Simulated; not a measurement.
Defect migration in zinc-blende AlSb: interstitial O, charge state -2. These are PBE, PAW (plane waves to 420 eV) values and carry that method's errors.

Settings: 64 host sites, the relaxed PBE lattice, one k-point at (0.250, 0.250, 0.250), smearing 0.01 eV, spin-restricted, no image-charge correction. No zero-point or tunnelling terms. Spin-orbit coupling is left out. The charge state is imposed; whether it is stable for some Fermi level was not computed. Sites that were not tried may lie lower.

Barriers: single points on a 2×2×2 k-point mesh shifted by half a step at the bands' geometries.

The step: several atoms move together, Al the farthest (a rearrangement that moves the defect's centre by under 1 Å). Atoms about the jump, Cartesian Å from the middle of the jump, before and after:

```tsv
atom	x0	y0	z0	x1	y1	z1
Al1	-0.22	0.29	-0.22	0.22	-0.29	0.22
O2	-1.14	1.62	-1.14	-1.69	1.61	-1.69
Sb3	-1.45	-1.78	-1.45	-1.38	-1.77	-1.38
Sb4	1.94	1.34	-1.42	1.70	1.31	-1.38
Sb5	-1.43	1.34	1.94	-1.38	1.31	1.70
Sb6	1.53	-1.64	1.53	1.77	-1.84	1.77
Al7	-2.47	2.55	-0.22	-2.62	2.54	-0.37
Al8	-0.22	2.55	-2.47	-0.37	2.54	-2.62
Al9	-3.04	-0.27	-3.04	-2.62	0.28	-2.62
```

### Question
Give the saddle-point geometry and the barrier.

### Answer

| atom | x | y | z |
|---|---|---|---|
| Al1 | -0.27 | 0.22 | -0.28 |
| O2 | -1.40 | 1.37 | -1.41 |
| Sb3 | -1.41 | -1.90 | -1.42 |
| Sb4 | 1.86 | 1.36 | -1.42 |
| Sb5 | -1.41 | 1.36 | 1.85 |
| Sb6 | 1.55 | -1.62 | 1.54 |
| Al7 | -2.56 | 2.51 | -0.27 |
| Al8 | -0.26 | 2.51 | -2.57 |
| Al9 | -2.68 | 0.09 | -2.68 |
It lies 0.27 eV above the start and 0.27 eV above the end. The check of the saddle point's order was inconclusive, and it lies on a symmetry element of the cell, where a band can be held.
